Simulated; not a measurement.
Step 3 of the relaxation of B on the Si site + Cu interstitial in silicon, charge 0: positions (Å) and forces (eV/Å). Level of theory: PBE, PAW (plane waves to 420 eV). Γ-point k-points, no spin polarisation. The relaxation began from host sites, with small random moves. Other starts of this defect can end lower.

```
217
Lattice="16.4100 0.0000 0.0000 0.0000 16.4100 0.0000 0.0000 0.0000 16.4100" Properties=species:S:1:pos:R:3:forces:R:3 pbc="T T T"
B      0.0269     0.0286     0.0267   -0.1393   -0.1565   -0.1313
Si     0.0048     2.6881     2.6870    0.0270   -0.0116   -0.0071
Si     1.2396     1.2365     1.2382   -0.1773   -0.1600   -0.1771
Si     1.3582     4.0722     4.0709    0.0145    0.0064    0.0055
Si     2.6887     0.0029     2.6883   -0.0076    0.0308   -0.0085
Si     2.6888     2.6887     0.0038   -0.0133   -0.0173    0.0304
Si     4.0712     1.3588     4.0714    0.0094    0.0120    0.0052
Si     4.0724     4.0723     1.3574    0.0060    0.0069    0.0199
Si    -0.0007     0.0004     5.4617    0.0006   -0.0007   -0.0046
Si     0.0023     2.7341     8.2031   -0.0027   -0.0052   -0.0009
Si     1.3658     1.3656     6.8324   -0.0006   -0.0005    0.0015
Si     1.3678     4.1019     9.5722   -0.0052    0.0034    0.0041
Si     2.7324     0.0016     8.2050    0.0003   -0.0064   -0.0006
Si     2.7291     2.7300     5.4582    0.0058    0.0030   -0.0009
Si     4.1013     1.3670     9.5736   -0.0002   -0.0028    0.0009
Si     4.0971     4.0966     6.8301   -0.0006    0.0028    0.0042
Si     0.0054     0.0071    10.9488   -0.0038   -0.0130    0.0016
Si     0.0036     2.6993    13.7081   -0.0099    0.0064    0.0072
Si     1.3737     1.3740    12.3128   -0.0089   -0.0055    0.0013
Si     1.3711     4.0956    15.0425   -0.0002   -0.0027   -0.0100
Si     2.6994     0.0049    13.7087    0.0103   -0.0175   -0.0029
Si     2.7365     2.7372    10.9388    0.0063   -0.0006    0.0009
Si     4.0964     1.3726    15.0416   -0.0053   -0.0003   -0.0011
Si     4.1039     4.1033    12.3076   -0.0039    0.0026   -0.0029
Si    -0.0009     5.4617    -0.0003   -0.0010   -0.0037   -0.0011
Si     0.0022     8.2045     2.7321   -0.0118   -0.0014   -0.0016
Si     1.3653     6.8326     1.3645    0.0027    0.0007    0.0035
Si     1.3663     9.5736     4.1015   -0.0013    0.0024    0.0018
Si     2.7299     5.4589     2.7289    0.0037   -0.0002    0.0041
Si     2.7329     8.2041     0.0010   -0.0019    0.0032   -0.0038
Si     4.0967     6.8308     4.0967    0.0004    0.0035   -0.0006
Si     4.1007     9.5736     1.3670    0.0030    0.0001    0.0007
Si     0.0033     5.4536     5.4515   -0.0190   -0.0058   -0.0023
Si     0.0005     8.2011     8.2008    0.0021   -0.0006   -0.0017
Si     1.3648     6.8282     6.8270    0.0103    0.0025    0.0014
Si     1.3677     9.5724     9.5715    0.0172    0.0008   -0.0010
Si     2.7337     5.4675     8.2005   -0.0021   -0.0006   -0.0020
Si     2.7334     8.2025     5.4665   -0.0027   -0.0041    0.0038
Si     4.1014     6.8357     9.5693    0.0019    0.0029    0.0016
Si     4.1010     9.5706     6.8359    0.0027    0.0019   -0.0034
Si    -0.0004     5.4575    10.9525    0.0140   -0.0009    0.0020
Si     0.0008     8.2034    13.6774   -0.0001    0.0027   -0.0013
Si     1.3682     6.8359    12.3090   -0.0004   -0.0062   -0.0025
Si     1.3647     9.5746    15.0444    0.0027   -0.0047    0.0062
Si     2.7336     5.4669    13.6756    0.0035    0.0129    0.0073
Si     2.7345     8.2031    10.9391   -0.0050    0.0047    0.0033
Si     4.0997     6.8348    15.0430    0.0069   -0.0012   -0.0004
Si     4.1041     9.5709    12.3068    0.0034   -0.0043    0.0053
Si     0.0058    10.9486     0.0070   -0.0106   -0.0021   -0.0127
Si     0.0039    13.7077     2.6998   -0.0054    0.0018    0.0116
Si     1.3741    12.3119     1.3741   -0.0123    0.0077   -0.0031
Si     1.3715    15.0424     4.0961   -0.0022   -0.0098   -0.0025
Si     2.7370    10.9400     2.7385    0.0028   -0.0094   -0.0079
Si     2.6992    13.7064     0.0034    0.0139    0.0096   -0.0077
Si     4.1041    12.3081     4.1042   -0.0024    0.0024    0.0011
Si     4.0956    15.0420     1.3703   -0.0025   -0.0114    0.0040
Si    -0.0022    10.9534     5.4570    0.0156    0.0005    0.0001
Si     0.0002    13.6782     8.2034    0.0001   -0.0026    0.0011
Si     1.3670    12.3098     6.8352    0.0021   -0.0029   -0.0048
Si     1.3643    15.0443     9.5750    0.0030    0.0098   -0.0053
Si     2.7342    10.9410     8.2027   -0.0045   -0.0003    0.0067
Si     2.7340    13.6764     5.4680    0.0031    0.0054    0.0124
Si     4.1053    12.3084     9.5700   -0.0014   -0.0013   -0.0035
Si     4.1000    15.0439     6.8361    0.0050   -0.0018   -0.0049
Si    -0.0025    10.9428    10.9420   -0.0195    0.0001    0.0039
Si     0.0594    13.6864    13.6864    0.0034    0.0188    0.0181
Si     1.3925    12.2990    12.2991    0.0262    0.0105    0.0155
Si     1.2924    15.1884    15.1893   -0.0979    0.0772    0.0678
Si     2.7429    10.9378    13.6838    0.0008   -0.0028   -0.0075
Si     2.7426    13.6830    10.9374    0.0031    0.0012    0.0022
Si     4.0813    12.3330    15.0502   -0.0023   -0.0025   -0.0186
Si     4.0796    15.0498    12.3344    0.0006   -0.0163   -0.0045
Si     5.4616     0.0003    -0.0006   -0.0039   -0.0036   -0.0006
Si     5.4588     2.7300     2.7294   -0.0015    0.0051    0.0045
Si     6.8324     1.3654     1.3655    0.0004    0.0006   -0.0005
Si     6.8306     4.0973     4.0969    0.0049    0.0005   -0.0019
Si     8.2026     0.0018     2.7341    0.0015   -0.0023   -0.0025
Si     8.2045     2.7319     0.0015    0.0000    0.0026   -0.0095
Si     9.5728     1.3669     4.1014    0.0028   -0.0023    0.0028
Si     9.5734     4.1002     1.3667    0.0028    0.0045    0.0013
Si     5.4519     0.0039     5.4529   -0.0041   -0.0166    0.0010
Si     5.4668     2.7331     8.2017    0.0024   -0.0037   -0.0011
Si     6.8281     1.3646     6.8283    0.0004    0.0093   -0.0023
Si     6.8353     4.1006     9.5706    0.0005    0.0071   -0.0004
Si     8.2013     0.0005     8.2022   -0.0019    0.0041    0.0006
Si     8.2016     2.7333     5.4668   -0.0044   -0.0032    0.0046
Si     9.5721     1.3686     9.5731    0.0036    0.0104   -0.0013
Si     9.5698     4.0999     6.8368    0.0013    0.0074   -0.0033
Si     5.4564    -0.0013    10.9542   -0.0006    0.0131   -0.0024
Si     5.4683     2.7350    13.6765    0.0120    0.0002    0.0000
Si     6.8351     1.3679    12.3096   -0.0047    0.0006   -0.0012
Si     6.8363     4.1004    15.0440   -0.0066    0.0069    0.0023
Si     8.2031     0.0008    13.6774    0.0037   -0.0037    0.0013
Si     8.2030     2.7345    10.9411    0.0028   -0.0057   -0.0031
Si     9.5746     1.3646    15.0437   -0.0066    0.0050    0.0095
Si     9.5719     4.1026    12.3088   -0.0026    0.0046    0.0023
Si     5.4533     5.4535     0.0032   -0.0043   -0.0068   -0.0212
Si     5.4668     8.2017     2.7330    0.0021   -0.0005   -0.0031
Si     6.8283     6.8282     1.3646    0.0005    0.0003    0.0117
Si     6.8353     9.5699     4.1016    0.0011    0.0007    0.0038
Si     8.2022     5.4667     2.7327   -0.0063   -0.0003   -0.0007
Si     8.2012     8.2012     0.0000   -0.0015   -0.0012    0.0018
Si     9.5699     6.8351     4.1014    0.0016    0.0009    0.0045
Si     9.5713     9.5711     1.3690    0.0001    0.0012    0.0126
Si     5.4660     5.4665     5.4661    0.0051    0.0038    0.0032
Si     5.4694     8.2040     8.2032    0.0000    0.0001    0.0026
Si     6.8343     6.8344     6.8344    0.0021    0.0010    0.0031
Si     6.8375     9.5720     9.5713   -0.0003    0.0014    0.0012
Si     8.2030     5.4687     8.2037    0.0025   -0.0012    0.0033
Si     8.2036     8.2033     5.4696    0.0008    0.0030   -0.0046
Si     9.5719     6.8364     9.5716   -0.0011    0.0023    0.0009
Si     9.5723     9.5715     6.8370    0.0001    0.0001    0.0034
Si     5.4695     5.4701    10.9391    0.0003   -0.0046    0.0015
Si     5.4701     8.2039    13.6780   -0.0002    0.0005   -0.0035
Si     6.8374     6.8366    12.3088   -0.0008    0.0016   -0.0002
Si     6.8317     9.5786    15.0460    0.0029    0.0013   -0.0166
Si     8.2050     5.4700    13.6783    0.0020   -0.0020   -0.0004
Si     8.2037     8.2034    10.9399    0.0019    0.0001   -0.0001
Si     9.5793     6.8322    15.0461   -0.0002    0.0001   -0.0182
Si     9.5707     9.5697    12.3094    0.0022    0.0046   -0.0025
Si     5.4577    10.9530    -0.0008   -0.0044   -0.0019    0.0141
Si     5.4673    13.6760     2.7336    0.0114    0.0067   -0.0012
Si     6.8358    12.3092     1.3679   -0.0047   -0.0020    0.0004
Si     6.8337    15.0441     4.1001   -0.0019   -0.0044    0.0070
Si     8.2029    10.9399     2.7351    0.0048    0.0010   -0.0079
Si     8.2035    13.6773     0.0004    0.0005    0.0003    0.0026
Si     9.5728    12.3075     4.1023   -0.0040    0.0112    0.0047
Si     9.5719    15.0446     1.3669    0.0013   -0.0006   -0.0029
Si     5.4702    10.9397     5.4702   -0.0007   -0.0029    0.0001
Si     5.4722    13.6784     8.2035   -0.0023    0.0026    0.0015
Si     6.8392    12.3090     6.8359   -0.0034    0.0029    0.0021
Si     6.8321    15.0468     9.5802    0.0003   -0.0229   -0.0020
Si     8.2048    10.9405     8.2038    0.0008   -0.0003    0.0009
Si     8.2052    13.6789     5.4679    0.0007   -0.0051    0.0055
Si     9.5714    12.3096     9.5712    0.0000   -0.0051   -0.0019
Si     9.5779    15.0462     6.8326    0.0018   -0.0188   -0.0016
Si     5.4710    10.9405    10.9398   -0.0015   -0.0010    0.0002
Si     5.4641    13.6788    13.6791    0.0011   -0.0011   -0.0031
Si     6.8336    12.3105    12.3113    0.0012   -0.0013   -0.0046
Si     6.8340    15.0452    15.0453   -0.0015   -0.0009   -0.0026
Si     8.2043    10.9418    13.6763   -0.0036   -0.0037    0.0065
Si     8.2043    13.6758    10.9428   -0.0011    0.0140   -0.0017
Si     9.5729    12.3115    15.0437   -0.0004   -0.0037   -0.0062
Si     9.5730    15.0443    12.3122    0.0001   -0.0132   -0.0057
Si    10.9454     0.0066     0.0090    0.0091   -0.0055   -0.0187
Si    10.9397     2.7362     2.7371   -0.0043    0.0041   -0.0020
Si    12.3132     1.3743     1.3727   -0.0016   -0.0060    0.0009
Si    12.3067     4.1042     4.1039    0.0013   -0.0019    0.0030
Si    13.7076     0.0062     2.7014   -0.0005   -0.0112    0.0031
Si    13.7080     2.7007     0.0031    0.0012    0.0052   -0.0038
Si    15.0424     1.3735     4.0961   -0.0033    0.0009    0.0001
Si    15.0416     4.0959     1.3719   -0.0011   -0.0031   -0.0010
Si    10.9520    -0.0014     5.4580    0.0022    0.0190   -0.0025
Si    10.9408     2.7337     8.2037   -0.0024   -0.0029    0.0043
Si    12.3095     1.3677     6.8353   -0.0015   -0.0009   -0.0051
Si    12.3072     4.1036     9.5721    0.0109    0.0026   -0.0075
Si    13.6774     0.0004     8.2035    0.0005    0.0032    0.0013
Si    13.6758     2.7353     5.4679    0.0030   -0.0016    0.0093
Si    15.0456     1.3658     9.5724    0.0005   -0.0022    0.0001
Si    15.0441     4.1008     6.8346   -0.0010    0.0079   -0.0017
Si    10.9432    -0.0021    10.9432    0.0014   -0.0205    0.0025
Si    10.9405     2.7399    13.6827   -0.0021    0.0038   -0.0041
Si    12.3046     1.3888    12.3002    0.0061    0.0305    0.0196
Si    12.3329     4.0804    15.0498   -0.0009    0.0024   -0.0212
Si    13.6897     0.0566    13.6932    0.0080    0.0080   -0.0116
Si    13.6855     2.7419    10.9375   -0.0094    0.0029    0.0019
Si    15.1901     1.2916    15.1921    0.0757   -0.0857    0.0572
Si    15.0512     4.0808    12.3331   -0.0215   -0.0013   -0.0003
Si    10.9528     5.4571    -0.0011   -0.0004   -0.0063    0.0129
Si    10.9401     8.2024     2.7347    0.0010    0.0036   -0.0039
Si    12.3092     6.8348     1.3680   -0.0023   -0.0039   -0.0003
Si    12.3072     9.5712     4.1038    0.0084   -0.0032    0.0007
Si    13.6759     5.4674     2.7345    0.0004    0.0117    0.0010
Si    13.6767     8.2023     0.0000    0.0005    0.0049    0.0001
Si    15.0432     6.8359     4.0991    0.0058   -0.0010    0.0085
Si    15.0432     9.5731     1.3644    0.0142   -0.0009    0.0030
Si    10.9382     5.4695     5.4712    0.0022   -0.0005   -0.0047
Si    10.9408     8.2037     8.2042    0.0005    0.0010    0.0001
Si    12.3090     6.8369     6.8372    0.0053   -0.0007    0.0011
Si    12.3100     9.5711     9.5709   -0.0054    0.0007   -0.0018
Si    13.6788     5.4697     8.2046   -0.0086    0.0028    0.0021
Si    13.6786     8.2046     5.4699   -0.0078   -0.0006    0.0011
Si    15.0466     6.8321     9.5789   -0.0176   -0.0002   -0.0015
Si    15.0461     9.5791     6.8322   -0.0179    0.0012    0.0010
Si    10.9397     5.4703    10.9411    0.0013   -0.0021   -0.0049
Si    10.9430     8.2031    13.6757   -0.0039    0.0008    0.0062
Si    12.3116     6.8332    12.3097   -0.0033    0.0001    0.0036
Si    12.3111     9.5723    15.0439   -0.0016    0.0003   -0.0085
Si    13.6788     5.4635    13.6787   -0.0014    0.0004   -0.0072
Si    13.6769     8.2042    10.9419    0.0076    0.0012   -0.0006
Si    15.0449     6.8337    15.0445    0.0000   -0.0005   -0.0004
Si    15.0444     9.5732    12.3119   -0.0107    0.0004   -0.0024
Si    10.9409    10.9408    -0.0026    0.0049    0.0046   -0.0219
Si    10.9402    13.6844     2.7403   -0.0071   -0.0152    0.0056
Si    12.3001    12.2983     1.3885    0.0042    0.0141    0.0484
Si    12.3329    15.0518     4.0805   -0.0014   -0.0229    0.0000
Si    13.6837    10.9380     2.7414   -0.0104   -0.0017    0.0044
Si    13.6848    13.6882     0.0593    0.0234    0.0190   -0.0010
Si    15.0493    12.3338     4.0803   -0.0159   -0.0023   -0.0028
Si    15.1892    15.1913     1.2959    0.0661    0.0620   -0.1073
Si    10.9405    10.9404     5.4709    0.0003    0.0008   -0.0026
Si    10.9421    13.6764     8.2037    0.0000    0.0043    0.0009
Si    12.3113    12.3115     6.8329   -0.0045   -0.0028    0.0025
Si    12.3111    15.0440     9.5730   -0.0016   -0.0050   -0.0007
Si    13.6765    10.9431     8.2041    0.0061   -0.0023    0.0003
Si    13.6786    13.6802     5.4631   -0.0038   -0.0072    0.0020
Si    15.0437    12.3129     9.5733   -0.0082   -0.0042   -0.0009
Si    15.0447    15.0453     6.8337    0.0013    0.0012    0.0006
Si    10.9354    10.9348    10.9357    0.0037    0.0038    0.0027
Si    10.9451    13.6707    13.6711   -0.0100    0.0145    0.0091
Si    12.3029    12.3020    12.3020   -0.0024    0.0019    0.0019
Si    12.3079    15.0442    15.0438    0.0057   -0.0145    0.0105
Si    13.6712    10.9450    13.6720    0.0099   -0.0112    0.0049
Si    13.6713    13.6729    10.9457    0.0088    0.0013   -0.0116
Si    15.0422    12.3118    15.0425    0.0023    0.0048    0.0074
Si    15.0435    15.0417    12.3129   -0.0026    0.0109   -0.0003
Cu    -1.2532    -1.2599    -1.2442    0.2370    0.2305    0.2150
```

The cell's energy here lies 0.031 eV above the relaxed end, reached after 6 steps.
